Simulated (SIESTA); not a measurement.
Worked example: self-consistent single point of Mg2Ge (Fm-3m, 3 atoms in the cell) in SIESTA.

Computed with LDA PW92, numerical atomic orbitals TZP, PseudoDojo LDA standard norm-conserving potentials (rewritten from UPF to PSML) (SIESTA).

The change in words: lattice scaled by 0.98. Reference geometry:
```yaml
crystal:
  lattice:
    - [0.00000, 3.18430, 3.18430]
    - [3.18430, 0.00000, 3.18430]
    - [3.18430, 3.18430, 0.00000]
  atoms:
    - { symbol: Mg, position: [0.75000, 0.75000, 0.75000] }
    - { symbol: Mg, position: [0.25000, 0.25000, 0.25000] }
    - { symbol: Ge, position: [0.00000, 0.00000, 0.00000] }
```

Reference input (self-consistent single point, DFT, LDA PW92, numerical atomic orbitals TZP, PseudoDojo LDA standard norm-conserving potentials (rewritten from UPF to PSML)): XC.functional = LDA; XC.authors = PW92; potentials = PseudoDojo LDA standard; PAO.BasisSize = TZP; PAO.EnergyShift = 0.01 Ry; MeshCutoff = 400 Ry; kgrid.MonkhorstPack = 9 9 9; OccupationFunction = MP; OccupationMPOrder = 0; ElectronicTemperature = 0.05 eV; MaxSCFIterations = 150; SCF.Mixer.Method = Pulay. This run's input differs from it in these lines:

```diff
@@ -10,7 +10,7 @@
 %endblock ChemicalSpeciesLabel
-LatticeConstant              4.503273 Ang
+LatticeConstant              4.413208 Ang
 %block LatticeVectors
-     0.000000000    0.707106809    0.707106809
-     0.707106809    0.000000000    0.707106809
-     0.707106809    0.707106809    0.000000000
+     0.000000000    0.707106712    0.707106712
+     0.707106712    0.000000000    0.707106712
+     0.707106712    0.707106712    0.000000000
 %endblock LatticeVectors
@@ -18,4 +18,4 @@
 %block AtomicCoordinatesAndAtomicSpecies
-     4.776442500    4.776442500    4.776442500  1
-     1.592147500    1.592147500    1.592147500  1
+     4.680913500    4.680913500    4.680913500  1
+     1.560304500    1.560304500    1.560304500  1
      0.000000000    0.000000000    0.000000000  2
```

Output (repeated stretches shortened):

```
        iscf     Eharris(eV)        E_KS(eV)     FreeEng(eV)     dDmax    Ef(eV) dHmax(eV)
   scf:    1    -5643.978506    -5651.695166    -5651.695166  1.670514 -3.762567  4.722488
   scf:    2    -5651.972307    -5651.837281    -5651.837281  0.033562 -3.763309  4.089165
   scf:    3    -5652.246868    -5652.110327    -5652.110570  0.150930 -3.498407  1.126300
   scf:    4    -5652.134588    -5652.124130    -5652.124153  0.084343 -3.512704  0.032743
   scf:    5    -5652.124187    -5652.124163    -5652.124190  0.002149 -3.511243  0.016092
   scf:    6    -5652.124175    -5652.124170    -5652.124200  0.001506 -3.509968  0.002396
   scf:    7    -5652.124170    -5652.124170    -5652.124200  0.000004 -3.509963  0.002482
mix: Pulay -- inversion failed, > SVD [rank/size] 4 / 6
   scf:    8    -5652.124171    -5652.124171    -5652.124201  0.000126 -3.510133  0.000269
mix: Pulay -- inversion failed, > SVD [rank/size] 4 / 7
   scf:    9    -5652.124171    -5652.124171    -5652.124201  0.000011 -3.510135  0.000241
SCF Convergence by DM+H criterion
max |DM_out - DM_in|         :     0.0000106252
max |H_out - H_in|      (eV) :     0.0002406075
SCF cycle converged after 9 iterations

Using DM_out to compute the final energy and forces

siesta: E_KS(eV) =            -5652.1242

siesta: E_KS - E_eggbox =     -5652.1242

siesta: Atomic forces (eV/Ang):
     1    0.000000    0.000000    0.000000
     2    0.000000    0.000000    0.000000
     3   -0.000000   -0.000000   -0.000000
   Tot    0.000000    0.000000    0.000000
   Max    0.000000
   Res    0.000000    sqrt( Sum f_i^2 / 3N )
   Max    0.000000    constrained

Stress tensor Voigt[x,y,z,yz,xz,xy] (kbar):      -35.81      -35.81      -35.81       -0.00       -0.00       -0.00
(Free)E + p*V (eV/cell)    -5650.7657
Target enthalpy (eV/cell)    -5652.1242

   [... lines left out ...]
siesta: FreeEng =     -5652.124201
siesta: Cell volume =         60.778232 Ang**3
siesta:          35.81243462         35.81242296  kBar
   [... lines left out ...]
   3 15.336   1.390   0.217  -0.169   0.859   0.859   0.859  -0.962  -0.962
             -0.962   1.296   1.296   1.296   2.007   2.007   2.008   2.007

              2.008   0.062   0.062   0.047   0.062   0.047

mulliken: Qtot =       34.000

Mulliken Atomic Populations:
Atom #   charge [q] valence [e]  Species
     1     0.667960    9.332040  Mg
     2     0.667960    9.332040  Mg
     3    -1.335920   15.335920  Ge
 Total     0.000000
```

The run converged in 9 iterations. Against the reference run the free energy rises by 12.5 meV/atom, the pressure goes from -0.27 to 3.58 GPa and the gap on the mesh goes from 0.224 to 0.155 eV.

The starting cell comes from a database of computed structures (which also holds hypothetical and non-ambient phases and stackings), without a prior relaxation at this level. For this run, on top of that: lattice scaled by 0.98. Values carry the incompleteness of an atom-centred basis. With a pressure of about 4 GPa the cell is away from its equilibrium volume at this level.
